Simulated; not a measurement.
For CaCl₂ (P4₂/mnm, No. 136; start mp-22904; the rutile-type phase known at high temperature; at room temperature CaCl₂ is orthorhombic, Pnnm), LDA (plane waves, PAW) gives:

```
Property                         Result
------------------------------  -------
equilibrium lattice constant a  6.238 Å
c axis length                   4.067 Å
```

Problem. What does PBE-D3(BJ) (PAW) give for the same quantities?

Solution. 
- lattice constant a: 6.360 Å (increases by 2.0 %)
- lattice parameter c: 4.158 Å (increases by 2.2 %)

Changes are worked out from the printed values.

Unless a cell is named, each level is at its own relaxed cell (LDA 26.37, PBE-D3(BJ) 28.03 Å³/atom).

Caveats: the relaxation could not lower the start's symmetry, so the cell can be a saddle point above a distorted one (LDA, PBE-D3(BJ)). The program's density-functional and Hartree–Fock values are scalar-relativistic unless marked +SOC, with PAW data made under PBE.

A start named mp-… is a Materials Project structure.
